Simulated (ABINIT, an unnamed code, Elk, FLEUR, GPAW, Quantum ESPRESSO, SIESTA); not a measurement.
# Na₃BrO (Pm-3m, 5 atoms in the cell) computed with different codes at matched settings

Self-consistent single point.

```yaml
crystal:
  lattice:
    - [4.62379, 0.00000, 0.00000]
    - [0.00000, 4.62379, 0.00000]
    - [0.00000, 0.00000, 4.62379]
  atoms:
    - { symbol: Na, position: [0.00000, 0.50000, 0.50000] }
    - { symbol: Na, position: [0.50000, 0.00000, 0.50000] }
    - { symbol: Na, position: [0.50000, 0.50000, 0.00000] }
    - { symbol: Br, position: [0.00000, 0.00000, 0.00000] }
    - { symbol: O, position: [0.50000, 0.50000, 0.50000] }
```

Shared settings, as the unnamed code writes them: kpoints.mp_grid.grid = 4 4 4; scf.occupations.method = fermi_dirac; scf.occupations.width = 0.0007 Ry. Potentials and cutoffs stand in the table.

```tsv
code	model	gap on the mesh (eV)	cutoff
ABINIT	LDA (PW92), norm-conserving pseudopotentials (PseudoDojo nc-sr-04 LDA standard)	1.717	44 Ha
Quantum ESPRESSO	LDA (PZ), GBRV 1.5 ultrasoft (LDA) pseudopotentials	1.710	40 Ry
Elk	LDA (PW92), all-electron FP-LAPW, Elk's shipped species files, default APW+lo basis	1.688	rgkmax 7
GPAW	LDA (Perdew-Wang 92), GPAW PAW datasets LDA (gpaw-data 1.0.1)	1.715	900 eV
FLEUR	LDA (Vosko-Wilk-Nusair), all-electron FLAPW (FLEUR), scalar-relativistic valence	1.776	Kmax 4.3 1/bohr
SIESTA	LDA PW92, numerical atomic orbitals DZP, PseudoDojo LDA standard norm-conserving potentials (rewritten from UPF to PSML)	1.844	grid 350 Ry
unnamed code	LDA (PW92), PAW files made with PBE	1.711	default
```

Gaps are read on the mesh.

The spread over the programs that give each value: gap on the mesh within 0.156 eV.

SIESTA uses small atom-centred bases, whose incompleteness enters pressures, forces and empty levels differently from a plane-wave cutoff. Elk and FLEUR treat all electrons, but the usual bases taken here (sphere radii, linearisation, local orbitals, empty states) were not tested for convergence, so the values are no reference for the others. The same LDA comes in different parametrisations, which differ slightly. In the gap, SIESTA (by 0.131) lies more than 0.12 eV from the median of the plane-wave programs.

On the base mesh (7 7 7) the same programs gave: the unnamed code pressure -3.76 GPa; Quantum ESPRESSO pressure -3.42 GPa; ABINIT pressure -3.64 GPa; SIESTA pressure -4.35 GPa.

The starting cell comes from a database of computed structures (which also holds hypothetical and non-ambient phases and stackings), without a prior relaxation at this level. Its lattice was rescaled by a random factor within 2.5 % of one.

Left out of this page: CP2K (on another mesh).

Keys are those of the unnamed code.
